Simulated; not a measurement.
The reference is Bi$_{2}$Se$_{3}$ in the Bi2Te3 type structure (space group R-3m, No. 166; a = 4.144 Å, c = 28.445 Å (hexagonal axes)).

Calculations: PBE-D3(BJ) (PAW; 420 eV plane waves; scalar-relativistic without spin-orbit coupling), earlier PAW set.

For the base:

```
Property                        Result
-----------------------------  -------
Shortest interatomic distance  2.863 Å
```

Now apply this change: a free-standing slab of 2 layers (10 atoms, 5 a layer) is cut normal to the stacking axis, with 15 Å of vacuum and the in-plane cell relaxed.

Question: Predict the new excess energy per area of both faces.

Answer: The excess energy per area of both faces (slab less bulk energy over the cell's area: twice a surface energy) amounts to 0.41 J/m².

Question: What does the calculation give for the shortest interatomic distance after the change?

Answer: The shortest interatomic distance drops by 0.004 Å (2.863 Å → 2.859 Å).

Slab and bulk use different k-meshes, which limits the precision of the excess energy. No phonon test of stability was made.
